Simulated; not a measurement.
We look at the energy of the reaction as written. Reaction: 2 cell B + Si (diamond) → cell A. A negative value means that the right-hand side lies lower.

Cell A: a cell of composition Si49, 2.33 g/cm³, strained in plane, with a, b and their angle held at those of Si (diamond, Fd-3m); spin state with PBE: run without spin, k-point mesh 3×3×1.
```xyz
49
Lattice="7.7353 0.0000 0.0000 0.0000 6.6990 0.0000 0.0000 0.0000 18.9398" Properties=species:S:1:pos:R:3 pbc="T T T"
Si     1.9335     3.3608     9.0861
Si     0.0000     2.2664     0.4324
Si     7.7353     2.2609     2.7932
Si     1.9335     3.3608     6.6980
Si     0.0000     4.4839     5.9165
Si     0.0000     0.0123     9.0798
Si     1.9328     5.5708     0.3761
Si     1.9317     1.1161     3.5441
Si     1.9321     5.5857     2.7490
Si     1.9310     1.1265     5.9113
Si     0.0000     4.4817     3.5550
Si     0.0000     0.0123     6.7042
Si     1.9716     3.3002    18.5670
Si     0.0000     4.4839     9.8675
Si     0.0000     4.4817    12.2290
Si     1.9716     3.3002    16.1568
Si     0.0000     2.2664    15.3516
Si     0.0000     0.0483    18.5570
Si     1.9310     1.1265     9.8727
Si     1.9321     5.5857    13.0350
Si     1.9317     1.1161    12.2400
Si     1.9328     5.5708    15.4079
Si     0.0000     2.2609    12.9909
Si     0.0000     0.0483    16.1669
Si     5.8018     3.3608     9.0861
Si     3.8677     2.1637     0.4426
Si     3.8677     2.2339     2.7934
Si     5.8018     3.3608     6.6980
Si     3.8677     4.4796     5.9069
Si     3.8677     6.7078     9.0844
Si     5.8025     5.5708     0.3761
Si     5.8036     1.1161     3.5441
Si     5.8032     5.5857     2.7490
Si     5.8044     1.1265     5.9113
Si     3.8677     4.4725     3.5409
Si     3.8677     6.7078     6.6996
Si     5.7637     3.3002    18.5670
Si     3.8677     4.4796     9.8772
Si     3.8677     4.4725    12.2432
Si     5.7637     3.3002    16.1568
Si     3.8677     2.1637    15.3414
Si     3.8677    -0.0255    18.5434
Si     5.8044     1.1265     9.8727
Si     5.8032     5.5857    13.0350
Si     5.8036     1.1161    12.2400
Si     5.8025     5.5708    15.4079
Si     3.8677     2.2339    12.9907
Si     3.8677    -0.0255    16.1805
Si     0.0000     4.4327    17.3619
```

Cell B: a cell of composition Si24, 2.28 g/cm³, strained in plane, with a, b and their angle held at those of Si (diamond, Fd-3m); spin state with PBE: run without spin, k-point mesh 8×5×2.
```yaml
crystal:
  lattice:
    - [3.86767, 0.00000, 0.00000]
    - [0.00000, 6.69899, 0.00000]
    - [0.00000, 0.00000, 18.97633]
  atoms:
    - { symbol: Si, position: [0.50000, 0.50004, 0.47955] }
    - { symbol: Si, position: [0.00000, 0.33330, 0.02126] }
    - { symbol: Si, position: [0.00000, 0.33333, 0.14594] }
    - { symbol: Si, position: [0.50000, 0.50004, 0.35383] }
    - { symbol: Si, position: [0.00000, 0.66670, 0.31212] }
    - { symbol: Si, position: [0.00000, 0.00004, 0.47955] }
    - { symbol: Si, position: [0.50000, 0.83330, 0.02126] }
    - { symbol: Si, position: [0.50000, 0.16667, 0.18744] }
    - { symbol: Si, position: [0.50000, 0.83333, 0.14594] }
    - { symbol: Si, position: [0.50000, 0.16670, 0.31212] }
    - { symbol: Si, position: [0.00000, 0.66667, 0.18744] }
    - { symbol: Si, position: [0.00000, 0.00004, 0.35383] }
    - { symbol: Si, position: [0.50000, 0.49996, 0.97955] }
    - { symbol: Si, position: [0.00000, 0.66670, 0.52126] }
    - { symbol: Si, position: [0.00000, 0.66667, 0.64594] }
    - { symbol: Si, position: [0.50000, 0.49996, 0.85383] }
    - { symbol: Si, position: [0.00000, 0.33330, 0.81212] }
    - { symbol: Si, position: [0.00000, 0.99996, 0.97955] }
    - { symbol: Si, position: [0.50000, 0.16670, 0.52126] }
    - { symbol: Si, position: [0.50000, 0.83333, 0.68744] }
    - { symbol: Si, position: [0.50000, 0.16667, 0.64594] }
    - { symbol: Si, position: [0.50000, 0.83330, 0.81212] }
    - { symbol: Si, position: [0.00000, 0.33333, 0.68744] }
    - { symbol: Si, position: [0.00000, 0.99996, 0.85383] }
```

Reference: Si (diamond, Fd-3m), 4 atoms in the cell, the relaxed perfect crystal repeated, atoms not moved again, k-point mesh 8×5×9 on the run's own vectors.

Computed with an electronic-structure code (plane waves, PAW), its PAW set soft_1, cutoff 420 eV, 500 eV for r2SCAN. The structures are at rest with PBE, within the held lattices; other levels are single points on them. HSE06 runs on coarser k-point meshes, mended by the PBE difference between the two meshes. Some cells are metallic or hold partly filled levels, where a hybrid on a coarse mesh is less sure. Neutral cells; Fermi-Dirac smearing of at most 0.05 eV in the solids, energies taken to zero width. The lattices are those relaxed with PBE or held as stated, so at other levels the solids can be strained, which adds to the spread. Larger cells are relaxed from a start prepared with the learned potential CHGNet, on a coarser mesh till forces fall under 0.03 eV/Å, which some starts already meet. A dispersion term (D3(BJ), or D4 for r2SCAN) was computed beside these levels and is taken off wherever the name lacks it. Space groups of crystals are read within 0.01 Å. No zero-point or thermal terms. No structure search was made; lower ones may exist. No correction for cell size. The cells' k-point meshes differ in density, so the last digit is unsettled. Cell A has symmetry Pmm2 within 0.02 Å and got no random move, so less symmetric positions, which may lie lower, weren't tried. Cell B has symmetry P6₃/mmc within 0.02 Å and got no random move, so less symmetric positions, which may lie lower, weren't tried.

Q: What is the computed value (r2SCAN)?

A: 3.96 eV, for 2 cell B + Si (diamond) → cell A.

Q: List the value at the remaining levels and say how far they part.

A: 
```tsv
Level	value (eV)	less r2SCAN
PBE	3.39	-0.57
HSE06	4.11	0.15
```

The levels shown span 0.72 eV, from PBE (3.39) to HSE06 (4.11).

The program is a first-principles code.
